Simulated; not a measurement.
# rock-salt TiN (1 1 0) on monoclinic HfO2 (0 1 0), 1 Mg on Hf sites of the substrate and one O taken out at each interface (film strained to the substrate, started from cuts of the bulks and a machine-learned relaxation; slabs Hf18Mg2O42 and N24Ti24, which can lie off the formulas)

A periodic stack without vacuum, rock-salt TiN (1 1 0) on monoclinic HfO2 (0 1 0), 1 Mg on Hf sites of the substrate and one O taken out at each interface (film strained to the substrate, started from cuts of the bulks and a machine-learned relaxation; slabs Hf18Mg2O42 and N24Ti24, which can lie off the formulas): substrate slab Hf18Mg2O42, film N24Ti24, surface cells [[0, -1], [2, -1]] and [[1, 1], [0, 4]], film strained by +2.8 and +3.8 %, outermost planes O/O and NTi/NTi as cut, which need not be the usual terminations and can put a slab off its formula.

The start was prepared with a machine-learned potential, and the result is one local minimum, with the in-plane cell held and forces under 0.04 eV/Å; the film can end far from its bulk form.

Calculation: PBE (plane waves to 420 eV, PAW). Scalar-relativistic, without spin–orbit coupling; the runs are not spin-polarised; PBE gaps are too small against experiment. Its k-point mesh 6×3×1, Fermi–Dirac width 0.05 eV.

- interface area: 54.5 Å²
- period: 23.78 Å
- heights between the nearest atoms of the two slabs at the two interfaces: 1.20 and 1.25 Å
- O–Ti contacts across the interfaces within 1.22 times the sum of covalent radii: 13, mean 2.01 Å
- Hf–Ti contacts across the interfaces within 1.22 times the sum of covalent radii: 11, mean 3.46 Å
- Mg–Ti contacts across the interfaces within 1.22 times the sum of covalent radii: 5, mean 3.40 Å

```
CELL_PARAMETERS angstrom
      5.35238     0.00000    -0.04945
      7.08474    10.17661    -0.07864
      3.11154     1.24260    23.75343
ATOMIC_POSITIONS crystal
  Hf 0.24617 0.35065 0.09510
  Hf 0.82884 0.84663 0.09150
  Mg 0.97927 0.19219 0.07905
  Hf 0.56579 0.65919 0.08966
  Hf 0.51317 0.12929 0.20557
  Hf 0.00865 0.62364 0.21037
  Hf 0.69662 0.35905 0.18830
  Hf 0.19418 0.84437 0.20223
  O  0.24331 0.47678 0.15359
  O  0.78673 0.96511 0.15693
  O  0.97301 0.02208 0.23516
  O  0.44373 0.51739 0.24052
  O  0.70384 0.00130 0.03812
  O  0.87406 0.55605 0.02427
  O  0.77713 0.47567 0.13256
  O  0.61831 0.26492 0.03587
  O  0.21008 0.72262 0.05017
  O  0.66021 0.23053 0.14420
  O  0.18599 0.71758 0.15428
  O  0.18077 0.21732 0.14338
  O  0.61687 0.76403 0.15008
  O  0.01937 0.32584 0.03965
  O  0.63353 0.79436 0.04141
  Hf 0.16244 0.32775 0.32004
  Hf 0.65043 0.84576 0.32088
  Hf 0.96965 0.12049 0.29970
  Hf 0.49596 0.60266 0.30359
  Hf 0.40965 0.08734 0.43728
  Hf 0.96616 0.60131 0.41889
  Hf 0.62367 0.30378 0.41383
  Hf 0.11874 0.83843 0.41606
  O  0.16203 0.43464 0.37959
  O  0.69950 0.93453 0.38156
  O  0.85020 0.98376 0.47235
  O  0.39658 0.47618 0.45465
  O  0.45720 0.01424 0.26960
  O  0.95084 0.50591 0.27076
  O  0.68739 0.42927 0.34860
  O  0.18784 0.94523 0.35027
  O  0.53467 0.25869 0.25502
  O  0.03784 0.75828 0.26067
  O  0.59482 0.18820 0.36011
  O  0.11044 0.69486 0.36432
  O  0.09614 0.18726 0.36738
  O  0.59934 0.70011 0.36671
  O  0.03675 0.25874 0.25102
  O  0.54968 0.75154 0.25726
  Mg 0.13609 0.28301 0.54392
  Hf 0.62152 0.75827 0.53327
  Hf 0.95628 0.07063 0.53685
  Hf 0.37096 0.56867 0.52210
  O  0.37660 0.94007 0.48388
  O  0.68190 0.41181 0.56467
  O  0.33493 0.89111 0.59364
  O  0.37230 0.24511 0.46684
  O  0.97369 0.73303 0.47167
  O  0.54246 0.20790 0.57806
  O  0.00149 0.58557 0.55546
  O  0.22565 0.10942 0.57091
  O  0.39963 0.66549 0.58719
  O  0.94351 0.19646 0.47480
  O  0.54554 0.67482 0.47324
  N  0.94965 0.37499 0.65602
  N  0.81635 0.65594 0.66004
  N  0.84574 0.89285 0.65778
  N  0.89750 0.12882 0.66347
  N  0.37261 0.12864 0.71086
  N  0.39807 0.38133 0.70617
  N  0.37456 0.62340 0.71139
  N  0.34730 0.88179 0.71261
  N  0.84347 0.12219 0.77795
  N  0.85579 0.37329 0.77648
  N  0.84745 0.62254 0.77682
  N  0.83613 0.87145 0.77702
  N  0.31651 0.86432 0.83733
  N  0.32005 0.11483 0.83670
  N  0.32892 0.36651 0.83502
  N  0.32544 0.61491 0.83682
  N  0.78632 0.85680 0.90455
  N  0.79310 0.10740 0.90271
  N  0.80832 0.35684 0.90486
  N  0.80437 0.60353 0.90441
  N  0.24599 0.60791 0.95372
  N  0.23698 0.85939 0.95348
  N  0.25636 0.10378 0.95647
  N  0.30466 0.34664 0.94875
  Ti 0.88888 0.24689 0.71493
  Ti 0.89744 0.50747 0.71214
  Ti 0.82180 0.76538 0.71064
  Ti 0.85791 0.99626 0.71073
  Ti 0.42548 0.25191 0.65518
  Ti 0.53768 0.48608 0.64400
  Ti 0.38081 0.75303 0.65452
  Ti 0.34269 0.01474 0.64456
  Ti 0.80872 0.99348 0.83723
  Ti 0.82857 0.24041 0.83793
  Ti 0.82532 0.49006 0.84044
  Ti 0.81905 0.73842 0.83905
  Ti 0.33078 0.00215 0.77657
  Ti 0.35820 0.25004 0.77604
  Ti 0.35624 0.49776 0.77046
  Ti 0.33830 0.74345 0.77657
  Ti 0.81987 0.70110 0.96669
  Ti 0.76041 0.97851 0.96155
  Ti 0.77065 0.22957 0.95912
  Ti 0.89859 0.44004 0.97158
  Ti 0.27811 0.73746 0.90493
  Ti 0.28707 0.97867 0.90611
  Ti 0.30055 0.22413 0.89974
  Ti 0.31448 0.48489 0.89785
```
